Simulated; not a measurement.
An input (PBE-D3(BJ), scalar-relativistic without spin-orbit coupling):

Input:
```yaml
crystal:
  lattice:
    - [3.0749246863, 0, 0]
    - [-1.5374623431, 2.662962893, 0]
    - [0, 0, 4.8509185512]
  atoms:
    - { symbol: N, position: [0, 0, 0] }
    - { symbol: Ta, position: [0.3333333333, 0.6666666667, 0.2561551626] }
    - { symbol: Ta, position: [0.6666666667, 0.3333333333, 0.7438448374] }
basis: { ecutwfc: 420, ecutrho_ratio: 4, xc_grid: 2, fft_grid_basis: typed }
kpoints: { mp_grid: { grid: [17, 17, 10] } }
hamiltonian:
  xc: pbe
  dispersion: d3bj
  pseudopotentials: { kind: paw }
scf: { occupations: { method: fermi_dirac, width: 0.05 } }
relax: { f_tol: 0.005, max_steps: 50, cell: { stress_tol: 0.01, sigma_target: [0, 0, 2, 0, 0, 0] } }
output: { forces: true, stress: true }
checkpoint: { write: state.ck, write_every: 1000 }
```

Q: Which set-up lines will the program print for symmetry, k-points, plane waves at Γ and bands?

A: Space group P-3m1 (ITA 164) with 12 operations, k-points 294 of 2890, 761 plane waves at Γ, 20 bands.

Each relaxation kept the symmetry of its starting cell; stability was not tested.
